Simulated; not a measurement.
Take Al in the fcc (Cu type) structure (space group Fm-3m, No. 225; a = 3.9924 Å; relaxed with 0.1 eV smearing) as the base. Axes: x, y, z lie along the cube axes.

Structures relaxed with Kohn–Sham DFT with the r2SCAN functional, run with PAW and 500 eV plane waves, scalar-relativistic without spin-orbit coupling, earlier PAW set.

Base:

Simulated powder pattern, Mo Kα, λ = 0.71073 Å (kinematic, ideal powder, no thermal factors, no anomalous dispersion; the 10 strongest lines at most, above 2 %, up to 2θ = 40°):

```json
[
 {"2θ (°)": "17.74", "I/Imax (%)": "100", "hkl": "(111)"},
 {"2θ (°)": "20.51", "I/Imax (%)": "50", "hkl": "(200)"},
 {"2θ (°)": "29.16", "I/Imax (%)": "35", "hkl": "(220)"},
 {"2θ (°)": "34.34", "I/Imax (%)": "41", "hkl": "(311)"},
 {"2θ (°)": "35.92", "I/Imax (%)": "12", "hkl": "(222)"}
]
```

Perturbation: biaxial strain −2.15 %, plane normal [110], relaxed out of plane (Cartesian); in-plane vectors clamped, the third vector and the atoms free.

Problem. How do the reflections move or split?

Solution. 
Simulated powder pattern, Mo Kα, λ = 0.71073 Å (kinematic, ideal powder, no thermal factors, no anomalous dispersion; the 10 strongest lines at most, above 2 %, up to 2θ = 40°):

```tsv
2θ (°)	I/Imax (%)	hkl
17.65	100	(111)
18.13	93	(1 -1 1)
20.55	66	(200)
20.96	31	(002)
28.60	12	(220)
29.52	45	(202)
34.07	28	(311)
34.86	38	(113)
35.12	12	(1 -1 3)
35.73	12	(222)
```

The indices refer to the base's conventional cell; one index is shown for lines that coincide. The space group is now Immm (No. 71).

Stability against distortions was not tested.
